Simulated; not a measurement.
Starting geometry of a relaxation of a model of amorphous Hf₁₈O₃₇Li₂, as a machine-learned potential (CHGNet) left it. It is a model cell: composition and starting density were chosen by hand, and all elements were melted together.

```xyz
57
Lattice="8.9720 0.0000 0.0000 0.0000 8.9720 0.0000 0.0000 0.0000 8.9720" Properties=species:S:1:pos:R:3 pbc="T T T"
Hf     1.2125     5.4941     4.2910
Hf     3.3963     2.8894     4.6403
Hf     7.5717     2.0610     0.8084
Hf     4.6146     4.3862     1.0999
Hf     6.5892     3.6468     3.9862
Hf     6.0751     7.9045     0.1287
Hf     8.4706     0.3602     3.5334
Hf     2.3053     7.1302     1.7532
Hf     8.7682     1.8353     6.3873
Hf     8.6503     7.0725     7.3072
Hf     6.2620     4.1739     6.9064
Hf     5.5794     0.5456     6.2425
Hf     1.6502     2.4690     1.9415
Hf     8.0697     5.3595     1.1198
Hf     2.4218     0.3362     7.5576
Hf     5.5890     6.8018     3.5017
Hf     2.2902     4.2260     7.9752
Hf     2.8589     8.6207     4.4026
O      5.5347     6.2777     1.2936
O      0.9233     1.2059     4.8301
O      4.6159     3.7745     3.1053
O      2.5642     4.4012     5.8905
O      4.5428     0.0896     7.9677
O      6.5365     3.7709     0.9171
O      8.0098     7.3081     0.4677
O      4.0196     7.9773     2.5568
O      0.7039     5.8420     2.3340
O      7.0881     2.2184     7.7015
O      0.2341     1.0766     1.6625
O      7.9222     3.6046     5.5677
O      4.4860     4.3267     7.9179
O      2.9761     5.5012     0.7837
O      3.4446     1.1937     5.8197
O      3.1348     2.8842     0.6837
O      6.1688     0.6570     1.0487
O      7.3902     0.7674     5.2973
O      1.2077     8.1378     3.2784
O      0.2152     3.5674     0.8500
O      7.1494     5.2702     2.9908
O      7.4348     2.1757     2.9632
O      8.9350     6.4412     5.4578
O      1.6702     3.6105     3.5627
O      0.9694     5.6824     8.0861
O      4.8892     8.1337     4.9726
O      7.3061     5.4316     7.9549
O      7.0799     7.9581     3.2258
O      6.7287     7.9937     7.2107
O      1.5157     2.3714     7.4996
O      5.6870     5.3481     5.2468
O      3.0920     1.4489     3.1713
O      2.9508     6.3834     3.9833
O      2.3581     8.5882     0.4448
O      0.3314     0.0565     7.4048
O      2.4396     7.7948     6.2592
O      5.3622     2.6693     5.4441
Li     4.1447     0.7177     1.5071
Li     3.8053     6.1044     5.8525
```

All values below come from PBE, scalar-relativistic without spin-orbit coupling (plane waves to 420 eV, PAW). Sampling: the zone centre alone; Fermi-Dirac width 0.02 eV; no spin polarisation. The cell may change its shape at fixed volume.

Cut-offs for bonds: Hf-Hf 3.34 Å, Hf-O 2.70 Å, Hf-Li 3.10 Å, O-O 1.58 Å, O-Li 2.33 Å, Li-Li 2.86 Å. Two cations that share two anions don't count as bonded, nor two that share one unless they lie closer than Hf-Hf 3.25 Å, Hf-Li 3.02 Å, Li-Li 2.78 Å.

### Question
What does the relaxation do?

### Answer
The energy falls by 14 meV/atom in 18 steps, and the largest force component goes from 0.43 to 0.014 eV/Å. The run converged. Stress components of up to 1.3 GPa stay. Mean coordination at one set of cut-offs (metal atoms count anions alone where O, N, F or Cl are present): Hf 6.00 to 6.11, O 3.11 to 3.16, Li 3.50 to 3.50.

### Question
Which 12 atoms move most, and how (Å, apart from the cell's own change and a common shift)?

### Answer

```json
[
 {"atom": "Li56", "dx": "0.34", "dy": "0.10", "dz": "0.52"},
 {"atom": "O32", "dx": "0.13", "dy": "0.25", "dz": "-0.15"},
 {"atom": "Hf1", "dx": "-0.05", "dy": "0.19", "dz": "-0.17"},
 {"atom": "O27", "dx": "0.03", "dy": "0.05", "dz": "-0.20"},
 {"atom": "O37", "dx": "-0.02", "dy": "-0.17", "dz": "0.09"},
 {"atom": "O52", "dx": "-0.09", "dy": "0.16", "dz": "0.01"},
 {"atom": "O40", "dx": "-0.11", "dy": "-0.14", "dz": "0.01"},
 {"atom": "O34", "dx": "-0.08", "dy": "0.14", "dz": "0.05"},
 {"atom": "O39", "dx": "0.12", "dy": "-0.07", "dz": "0.08"},
 {"atom": "O19", "dx": "0.14", "dy": "-0.05", "dz": "0.01"},
 {"atom": "Hf7", "dx": "-0.06", "dy": "-0.12", "dz": "0.07"},
 {"atom": "O29", "dx": "0.03", "dy": "-0.06", "dz": "0.13"}
]
```
